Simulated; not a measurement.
## Ru-slab (√7×√7) on ZrS2 (2×2), started at antiparallel, no shift (ZrS2 octahedral (1T); with S of the lower layer towards Ru of the upper; layers strained to one cell); the local minimum reached from a spacing of 2.9 Å, and another start can end elsewhere

All values below come from PBE+D3(BJ) (plane waves to 420 eV, PAW). No spin–orbit coupling; the runs are not spin-polarised. Its k-point mesh 5×5×1, Fermi–Dirac width 0.05 eV. A dipole correction is on.

| Quantity | Value |
|---|---|
| gap between facing atomic planes | 1.90 Å |
| step of the vacuum level across the stack (top less bottom) | -0.34 eV |
| in-plane strain of Ru-slab against the same thin slab relaxed alone | +3.4 % |
| interaction energy of the frozen layers | -152.1 meV/Å² |
| interaction energy without the D3 term at this geometry | -83.2 meV/Å² |
| work functions of the lower and upper faces | 5.21 and 4.87 eV |
| estimate of the barrier from a rigid shift of the sheet's edges | withheld, since binding this strong or this close can mix the sheet's bands with the metal's |
| work function of the free Ru-slab face | 4.98 eV |
| electron barrier by the Schottky–Mott rule, from the layers frozen as in the stack | -0.19 eV |

```yaml
crystal:
  lattice:
    - [7.29784, 0.00000, 0.00000]
    - [-3.64892, 6.32012, 0.00000]
    - [0.00000, 0.00000, 30.20500]
  atoms:
    - { symbol: S, position: [0.30926, 0.14699, 0.32370] }
    - { symbol: S, position: [0.33333, 0.66667, 0.31562] }
    - { symbol: S, position: [0.85301, 0.16227, 0.32370] }
    - { symbol: S, position: [0.83773, 0.69074, 0.32370] }
    - { symbol: Zr, position: [0.00000, 0.00000, 0.38449] }
    - { symbol: Zr, position: [0.00198, 0.51040, 0.36404] }
    - { symbol: Zr, position: [0.50843, 0.99802, 0.36404] }
    - { symbol: Zr, position: [0.48960, 0.49157, 0.36404] }
    - { symbol: S, position: [0.17216, 0.36254, 0.41911] }
    - { symbol: S, position: [0.19037, 0.82784, 0.41911] }
    - { symbol: S, position: [0.66667, 0.33333, 0.41058] }
    - { symbol: S, position: [0.63746, 0.80963, 0.41911] }
    - { symbol: Ru, position: [0.80863, 0.76601, 0.48213] }
    - { symbol: Ru, position: [0.95738, 0.19137, 0.48213] }
    - { symbol: Ru, position: [0.09167, 0.61841, 0.48296] }
    - { symbol: Ru, position: [0.23399, 0.04262, 0.48213] }
    - { symbol: Ru, position: [0.38159, 0.47327, 0.48296] }
    - { symbol: Ru, position: [0.52673, 0.90833, 0.48296] }
    - { symbol: Ru, position: [0.66667, 0.33333, 0.48561] }
    - { symbol: Ru, position: [0.76229, 0.95312, 0.55085] }
    - { symbol: Ru, position: [0.90506, 0.37971, 0.55197] }
    - { symbol: Ru, position: [0.04688, 0.80917, 0.55085] }
    - { symbol: Ru, position: [0.19083, 0.23771, 0.55085] }
    - { symbol: Ru, position: [0.33333, 0.66667, 0.55093] }
    - { symbol: Ru, position: [0.47466, 0.09494, 0.55197] }
    - { symbol: Ru, position: [0.62029, 0.52534, 0.55197] }
    - { symbol: Ru, position: [0.80952, 0.76190, 0.62109] }
    - { symbol: Ru, position: [0.95238, 0.19048, 0.62109] }
    - { symbol: Ru, position: [0.09524, 0.61905, 0.62110] }
    - { symbol: Ru, position: [0.23810, 0.04762, 0.62109] }
    - { symbol: Ru, position: [0.38095, 0.47619, 0.62110] }
    - { symbol: Ru, position: [0.52381, 0.90476, 0.62110] }
    - { symbol: Ru, position: [0.66667, 0.33333, 0.62159] }
    - { symbol: Ru, position: [0.76190, 0.95238, 0.68856] }
    - { symbol: Ru, position: [0.90476, 0.38095, 0.68862] }
    - { symbol: Ru, position: [0.04762, 0.80952, 0.68856] }
    - { symbol: Ru, position: [0.19048, 0.23810, 0.68856] }
    - { symbol: Ru, position: [0.33333, 0.66667, 0.68867] }
    - { symbol: Ru, position: [0.47619, 0.09524, 0.68862] }
    - { symbol: Ru, position: [0.61905, 0.52381, 0.68862] }
```
